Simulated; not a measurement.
What electrons 7.0×10^20 cm⁻³ does to C

Consider C in the diamond structure (space group Fd-3m, No. 227; a = 3.560 Å).

The change: electron doping at 7.0×10^20 cm⁻³ (0.00790 per cell), with a uniform compensating background at fixed cell and a 300 K Fermi–Dirac width.

Level of theory: r2SCAN, no spin-orbit coupling. Γ-centred 36×36×36 mesh, Fermi–Dirac width 0.0259 eV.

Gap between the host's bands: 4.36 eV (base 4.36 eV)
Gap character: indirect, Γ → a point along ⟨100⟩, 1.27 Å⁻¹ from Γ (base indirect, Γ → a point along ⟨100⟩, 1.27 Å⁻¹ from Γ)
Fermi level relative to the doped band's edge (positive inside the band; to 0.05 eV): +0.15 eV

Charged cell with a jellium background: band edges are those of the host's band count, and energies are not comparable with the neutral cell. No symmetry-breaking start was tried, so stability is untested.
